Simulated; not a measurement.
# AlAs, pressure series

Take AlAs in the wurtzite structure (space group P6_3mc, No. 186; a = 4.041 Å, c = 6.643 Å; a model cell, its experimental status unchecked) as the base.

Cell and atoms are relaxed at each pressure.

Computed with PBE (plane waves to 420 eV, PAW, no spin-orbit coupling), earlier PAW set.

```json
[
 {"pressure (GPa)": "-2", "volume per atom (Å³/atom)": "24.250"},
 {"pressure (GPa)": "-1", "volume per atom (Å³/atom)": "23.853"},
 {"pressure (GPa)": "0", "volume per atom (Å³/atom)": "23.490"},
 {"pressure (GPa)": "1.8", "volume per atom (Å³/atom)": "22.902"},
 {"pressure (GPa)": "4.2", "volume per atom (Å³/atom)": "22.223"},
 {"pressure (GPa)": "9", "volume per atom (Å³/atom)": "?"},
 {"pressure (GPa)": "30", "volume per atom (Å³/atom)": "18.119"},
 {"pressure (GPa)": "45", "volume per atom (Å³/atom)": "16.805"},
 {"pressure (GPa)": "60", "volume per atom (Å³/atom)": "15.805"}
]
```

### Question
Fit the third-order Birch–Murnaghan form P(V) = (3B₀/2)[(V₀/V)^(7/3) − (V₀/V)^(5/3)]·[1 + (3/4)(B₀′ − 4)((V₀/V)^(2/3) − 1)] (squares taken in P) to the rows shown and predict the withheld row.

### Answer
Least squares on the printed values gives V₀ = 23.490 Å³/atom, B₀ = 69.1 GPa, B₀′ = 4.0; this predicts 21.135 Å³/atom, and the run gives 21.113 Å³/atom, 0.022 lower.

Load acts through the strain it causes; cell and atoms are relaxed under it. Stability against distortions was not tested. No other phases were tried under pressure. This is not the structure that AlAs has at room temperature and ambient pressure.

The program is a code for electronic structure.
